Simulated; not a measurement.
A structure of Rh-slab on NbN(111), Nb-ended-slab (a run towards one local minimum of the spacing) (layers strained to one cell) off equilibrium:

```
CELL_PARAMETERS angstrom
      5.25692     0.00000     0.00000
     -2.62846     4.55263     0.00000
      0.00000     0.00000    34.80600
ATOMIC_POSITIONS crystal
  Nb 0.33333 0.33333 0.25858
  Nb 0.66667 0.00000 0.25858
  Nb 0.00000 0.66667 0.25858
  N  0.33333 0.00000 0.29515
  N  0.66667 0.66667 0.29515
  N  0.00000 0.33333 0.29515
  Nb 0.00000 0.00000 0.33173
  Nb 0.33333 0.66667 0.33173
  Nb 0.66667 0.33333 0.33173
  N  0.33333 0.33333 0.36830
  N  0.66667 0.00000 0.36830
  N  0.00000 0.66667 0.36830
  Nb 0.33333 0.00000 0.40488
  Nb 0.66667 0.66667 0.40488
  Nb 0.00000 0.33333 0.40488
  N  0.00000 0.00000 0.44146
  N  0.33333 0.66667 0.44146
  N  0.66667 0.33333 0.44146
  Nb 0.33333 0.33333 0.47803
  Nb 0.66667 0.00000 0.47803
  Nb 0.00000 0.66667 0.47803
  Rh 0.33333 0.16667 0.55281
  Rh 0.33333 0.66667 0.55281
  Rh 0.83333 0.16667 0.55281
  Rh 0.83333 0.66667 0.55281
  Rh 0.16667 0.83333 0.61568
  Rh 0.16667 0.33333 0.61568
  Rh 0.66667 0.83333 0.61568
  Rh 0.66667 0.33333 0.61568
  Rh 0.00000 0.00000 0.67855
  Rh 0.00000 0.50000 0.67855
  Rh 0.50000 0.00000 0.67855
  Rh 0.50000 0.50000 0.67855
  Rh 0.33333 0.16667 0.74141
  Rh 0.33333 0.66667 0.74141
  Rh 0.83333 0.16667 0.74141
  Rh 0.83333 0.66667 0.74141
```

The numbers are results of PBE+D3(BJ) (plane waves to 420 eV, PAW), not measurements. Scalar-relativistic, without spin–orbit coupling; the runs are not spin-polarised. Its k-point mesh 7×7×1, Fermi–Dirac width 0.05 eV. A dipole correction is on.

What forces act on the atoms (eV/Å, in the order given)?


| atom | Fx | Fy | Fz |
|---|---|---|---|
| Nb1 | 0.001 | -0.005 | 0.261 |
| Nb2 | 0.004 | 0.003 | 0.261 |
| Nb3 | -0.005 | 0.002 | 0.261 |
| N4 | 0.017 | -0.002 | -0.986 |
| N5 | -0.010 | -0.014 | -0.986 |
| N6 | -0.007 | 0.015 | -0.986 |
| Nb7 | 0.000 | 0.000 | 0.453 |
| Nb8 | 0.000 | 0.000 | 0.367 |
| Nb9 | 0.000 | 0.000 | 0.489 |
| N10 | -0.047 | 0.038 | -0.066 |
| N11 | -0.009 | -0.060 | -0.066 |
| N12 | 0.057 | 0.022 | -0.066 |
| Nb13 | 0.010 | 0.020 | -0.419 |
| Nb14 | 0.012 | -0.018 | -0.419 |
| Nb15 | -0.022 | -0.002 | -0.419 |
| N16 | 0.000 | 0.000 | 0.909 |
| N17 | 0.000 | 0.000 | 0.494 |
| N18 | 0.000 | 0.000 | 0.905 |
| Nb19 | -0.142 | 0.309 | 1.780 |
| Nb20 | -0.197 | -0.278 | 1.780 |
| Nb21 | 0.339 | -0.031 | 1.780 |
| Rh22 | 0.161 | -0.231 | -1.519 |
| Rh23 | 0.000 | 0.000 | -1.773 |
| Rh24 | 0.120 | 0.255 | -1.519 |
| Rh25 | -0.280 | -0.024 | -1.519 |
| Rh26 | -0.079 | -0.154 | 0.112 |
| Rh27 | 0.173 | 0.008 | 0.112 |
| Rh28 | -0.094 | 0.146 | 0.112 |
| Rh29 | 0.000 | 0.000 | -0.030 |
| Rh30 | 0.000 | 0.000 | 0.064 |
| Rh31 | -0.008 | 0.001 | 0.161 |
| Rh32 | 0.005 | 0.006 | 0.161 |
| Rh33 | 0.003 | -0.007 | 0.161 |
| Rh34 | 0.001 | -0.024 | 0.029 |
| Rh35 | 0.000 | 0.000 | 0.060 |
| Rh36 | 0.020 | 0.012 | 0.029 |
| Rh37 | -0.021 | 0.011 | 0.029 |
